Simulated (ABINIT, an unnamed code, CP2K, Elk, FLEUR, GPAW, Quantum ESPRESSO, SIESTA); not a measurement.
One structure in several programs: CsCl (Pm-3m, 2 atoms in the cell)

Self-consistent single point.

```xyz
2
Lattice="4.1159 0.0000 0.0000 0.0000 4.1159 0.0000 0.0000 0.0000 4.1159" Properties=species:S:1:pos:R:3 pbc="T T T"
Cs     0.0000     0.0000     0.0000
Cl     2.0580     2.0580     2.0580
```

All programs got the same cell, k-point mesh and kind of occupations (in the unnamed code's words: kpoints.mp_grid.grid = 4 4 4; scf.occupations.method = fermi_dirac; scf.occupations.width = 0.01 eV); potentials, basis and cutoffs are each program's usual ones.

| code | model | pressure (GPa) | gap on the mesh (eV) | k-points | cutoff |
|---|---|---|---|---|---|
| Quantum ESPRESSO | PBE, PseudoDojo standard norm-conserving (PBE) pseudopotentials | 1.07 | 5.294 | 10 | 60 Ry |
| FLEUR | PBE, all-electron FLAPW (FLEUR), scalar-relativistic valence | – | 5.403 | 10 | Kmax 3.8 1/bohr |
| unnamed code | PBE, PAW files | 1.11 | 5.296 | 10 | 420 eV |
| SIESTA | GGA PBE, numerical atomic orbitals DZP, PseudoDojo PBE standard norm-conserving potentials (rewritten from UPF to PSML) | 1.36 | 4.931 | 44 | grid 400 Ry |
| ABINIT | PBE, PAW (JTH v2.0 PBE PAW) | 1.06 | 5.282 | 10 | 52 Ry |
| Elk | PBE, all-electron FP-LAPW, Elk's shipped species files, APW+lo basis with extra local orbitals | – | 5.271 | 10 | rgkmax 7.5 |
| GPAW | PBE, GPAW PAW datasets PBE (gpaw-data 1.0.1) | 1.10 | 5.294 | 10 | 550 eV |
| CP2K | PBE, GPW, DZVP-MOLOPT-SR-GTH basis, GTH-PBE potentials (GTH_POTENTIALS) | 1.13 | 5.260 | 36 | grid 500 Ry |

A dash marks a value that a program does not give, or that is left out as unsure.

Gaps are read on the mesh.

The spread over the programs that give each value: pressure within 0.30 GPa; gap on the mesh within 0.472 eV.

The starting cell comes from a database of computed structures (which also holds hypothetical and non-ambient phases and stackings), without a prior relaxation at this level. Its lattice was rescaled by a random factor within 2.5 % of one.

Question: Why do the programs differ, and what cannot be compared?

Answer: Differences of this kind can come from the potentials, where these differ, and from what each basis and cutoff leave unconverged. The zero of total energies and Fermi levels follows the potentials and each program's conventions, so they are not compared here. SIESTA and CP2K use small atom-centred bases, whose incompleteness enters pressures, forces and empty levels differently from a plane-wave cutoff. FLEUR and Elk treat all electrons, but the usual bases taken here (sphere radii, linearisation, local orbitals, empty states) were not tested for convergence, so the values are no reference for the others. The unnamed code's pressure is given at a fixed set of plane waves, as the other plane-wave codes print theirs. The programs reduce the same mesh by symmetry to different extents, which changes the work and not the result. In the gap, SIESTA (by 0.363) lies more than 0.12 eV from the median of the plane-wave programs.

The unnamed code is an electronic-structure program.

Keys are those of the unnamed code.
